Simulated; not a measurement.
Start from HgSe in the zinc blende structure (space group F-43m, No. 216).

```
CELL_PARAMETERS angstrom
      0.00000     3.09174     3.09174
      3.09174     0.00000     3.09174
      3.09174     3.09174     0.00000
ATOMIC_POSITIONS crystal
  Se 0.25000 0.25000 0.25000
  Hg 0.00000 0.00000 0.00000
```

Calculations: Kohn–Sham DFT with the r2SCAN functional, run with PAW and 500 eV plane waves, without spin-orbit coupling.

Base values:

| Quantity | Value |
|---|---|
| Pressure | 0.0 GPa |

Now apply this change: the cell is scaled by 1.0110 in all directions; the atoms relax in the strained cell.

### Question
Predict the new energy relative to the base.

### Answer
The energy grows by 4.8 meV/atom.

### Question
What does the calculation give for the pressure after the change?

### Answer
The pressure goes from zero to -1.5 GPa.

The mesh was chosen for an insulator and is coarse for the gapless case. Stability against distortions was not tested. All final runs are without spin polarisation.
